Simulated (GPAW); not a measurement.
**A worked fit of the energy against the vacuum, with one run withheld: a (001) slab of BN (cut from a parent of space group no. 194; 4 atoms in the cell)**

```
BN
1.0
    2.49148     0.00000     0.00000
   -1.24574     2.15768     0.00000
    0.00000     0.00000    33.31341
B N
2 2
Direct
  0.66667   0.33333   0.45027
  0.33333   0.66667   0.54973
  0.33333   0.66667   0.45027
  0.66667   0.33333   0.54973
```

Level of theory: PBE, GPAW PAW datasets PBE (gpaw-data 1.0.1) (plane waves; GPAW).

Base settings: mode = pw; ecut = 900 eV; xc = PBE; kpts = 5 5 1; mesh shift (steps) = 0 0 0; occupations.name = fermi-dirac; occupations.width = 0.01 eV; nbands = -10; convergence.density = 1e-05 e/electron; convergence.energy = 1e-05 eV/electron. In these runs: nbands = -6; convergence.bands = -4.

The last step of the ladder, which sets the zero, is vacuum between outermost atoms (Å) = 30.0.

The starting cell has typed, rounded lattice constants, without a prior relaxation at this level. The slab is cut from that crystal, and its faces are unrelaxed. Its lattice was rescaled by up to half a per cent. Spin polarisation is off, though cut faces can carry moments.

An empirical form: the interaction of two facing surfaces decays exponentially with the gap, by the tails of the wave functions or, on ionic faces, by the in-plane pattern of charges: ln|ΔF| = a + b·d. One k-point is taken across the vacuum.

```
vacuum (Å)  size of F less the last step's (meV/atom)  ln of it
----------  -----------------------------------------  --------
3.0                                             50.56     3.923
4.0                                                 ?         ?
5.0                                              2.72     1.001
6.0                                              0.67    -0.400
7.0                                              0.14    -1.966
```

Q: Fit the line to the 4 rows given and predict the withheld one.

A: Means: x̄ = 5.2500, ȳ = 0.63950. Σ(x − x̄)(y − ȳ) = -12.82 and Σ(x − x̄)² = 8.750, so b = -1.465 and a = ȳ − b·x̄ = 8.3308; the decay length is 0.68 Å. The largest residual of the fitted rows is 0.059. At x = 4.0 the line gives 2.471, that is 11.8 meV/atom. The run gave 10.73 meV/atom, a miss of 1.07 meV/atom (10 %). The table is a window of a longer ladder. The rows were chosen because the form fits them, the withheld one included, so this shows the method and is no test of the form.

Left out of this page: 7 runs of the series outside the window shown, repeating another row's setting, or not comparable.
